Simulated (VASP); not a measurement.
## PdIn: transverse stress against strain

PdIn (CsCl type, Pm-3m, 18.073 Å³/atom and stress up to 0.07 GPa in the relaxed cell, cube axes along x, y and z) under a strain ε along a cube axis (axis z), the other axes held. PBE in VASP (plane waves, PAW), 480 eV, 14×14×14 Γ-centred mesh, Methfessel-Paxton smearing 0.10 eV; ions are relaxed, or left where forces stay under 0.02 eV/Å, within the symmetry of each cell. Against the start cell, which lies near the measured one, the relaxed cell differs by 5.3 % in volume; the values below rest on it. Stress is positive for a compressed cell.

Here s stands for strain and y for stress xx.

```
strain (%)  stress xx (GPa)
----------  ---------------
-1.50                  1.59
-1.00                  1.04
-0.50                  0.49
0.00                  -0.07
0.50                  -0.61
1.00                  -1.12
1.50                  -1.58
3.00                      ?
```

Fit y of the 7 rows that show it with a straight line. Means: s 0, y -0.037. About the means, the sum of products is -7.4650 and the sum of squares of s is 7.0000; the slope is their ratio. Least squares gives y = -0.037 - 1.0664·s. Residuals (row less fit): 0.027, 0.011, -0.006, -0.033, -0.040, -0.017, 0.057; standard error 0.038 (degrees of freedom: 5). The slope gives the elastic constant C12 = about 110 GPa.

### Question
Estimate the missing y (s = 3.00); what did the run itself give?

### Answer
y = -0.037 - 1.0664 × 3.0 = -3.236 GPa. The calculation gives -2.75 GPa, 0.486 GPa above the prediction (11.2 % of the range of y in the table with this row filled in). The row lies outside the fitted rows, so this is an extrapolation. From the scatter of the fitted rows alone, a prediction at this place has a standard error of 0.059 GPa, so the miss is 8.2 times that.

A polynomial of degree 2 through the 12 other runs of the series gives -2.89 there, so most of the miss is curvature that the fit leaves out. In a metal these values are sensitive to mesh and smearing; energies are taken to zero smearing, stresses follow the free energy. The runs aren't spin-polarised. For PdIn: the electron count is odd and the run is not spin-polarised, which forces a metal. Rows are the converged runs of the series near zero and its far end, less any whose ions stayed unrelaxed beside relaxed ones; series whose fitted rows scatter by over a few per cent of the range, as at a crossing or softening among them, aren't shown in this form. Most that stay on the fit to the last digits aren't either.
